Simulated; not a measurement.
**Pt, response to strain**

The parent structure is Pt in the fcc (Cu type) structure (space group Fm-3m, No. 225; relaxed with 0.1 eV smearing).

```yaml
crystal:
  lattice:
    - [0.00000, 1.98594, 1.98594]
    - [1.98594, 0.00000, 1.98594]
    - [1.98594, 1.98594, 0.00000]
  atoms:
    - { symbol: Pt, position: [0.00000, 0.00000, 0.00000] }
```

Cartesian axes are those of the cell as printed.

Strains are applied to the cell and any free atomic positions relax; under biaxial strain the out-of-plane vector relaxes too.

Method: PBE (plane waves to 420 eV, PAW, no spin-orbit coupling), earlier PAW set.

Candidates:
(a) biaxial strain −1.46 %, plane normal [001], relaxed out of plane
(b) tensor shear ε_xy = −2.29 %
(c) isotropic strain +1.49 %
(d) biaxial strain −2.05 %, plane normal [001], relaxed out of plane

Notes on the quantities. energy relative to the base: free energy F.

Order them by energy relative to the base, highest first.

(c) isotropic strain +1.49 % (+23 meV/atom), (d) biaxial strain −2.05 %, plane normal [001], relaxed out of plane (+10 meV/atom), (b) tensor shear ε_xy = −2.29 % (+7.6 meV/atom), (a) biaxial strain −1.46 %, plane normal [001], relaxed out of plane (+5.0 meV/atom)

Stability against distortions was not tested. All final runs are without spin polarisation. Pt lies near a magnetic instability that expansion can trigger; it was not tested.

The program is a quantum-chemistry and plane-wave code.
